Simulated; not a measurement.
Take ZnInGaO4 (space group R3m, No. 160; a = 3.315 Å, c = 25.751 Å (hexagonal axes)) as the base. This is an ordered model cell, with Ga and Zn in separate layers; in the real crystal they share one kind of site at random.

Perturbation: cell and atoms relaxed at a pressure of 7 GPa.

Levels (PAW): PBEsol (420 eV, no SOC); r2SCAN (500 eV, scalar-relativistic without spin-orbit coupling); HSE06 (420 eV, no spin-orbit coupling).

At the geometry relaxed with PBEsol, these levels gave the following band gaps, in shuffled order: (a) 3.17 eV, (b) 1.32 eV, (c) 1.89 eV.

**Question.** Match each gap to its level.

**Answer.** (a) HSE06; (b) PBEsol; (c) r2SCAN.

Single points use the geometry relaxed with PBEsol. Load acts through the strain it causes; cell and atoms are relaxed under it. No phonon test of stability was made. Competing high-pressure phases were not computed.
